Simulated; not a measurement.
Density of states of GeTe (R3m) below the valence band maximum, the program with r2SCAN with spin-orbit coupling, rigid bands; cell volume 56.1 Å³.

(energy from edge (eV), 10⁻³ states/eV/cell): (0.006, 30.7); (0.031, 58.6); (0.056, 75.0); (0.081, 94.2); (0.106, 131); (0.131, 157); (0.156, 171); (0.181, 186); (0.206, 201); (0.231, 217); (0.256, 235); (0.281, 255); (0.319, 294); (0.344, 349); (0.369, 370); (0.394, 442); (0.419, 462); (0.444, 476); (0.469, 497); (0.494, 520); (0.519, 545); (0.544, 569); (0.569, 592); (0.594, 618)

Task: What effective density of states at 300 K does this give (∫ g(E) exp(−E/k_BT) dE, both spins, divided by the cell's size)?

Result: 2.4e19 cm⁻³, a density-of-states mass of 0.96 mₑ, valleys and band degeneracy included.

Geometry: cell and atoms relaxed with r2SCAN.
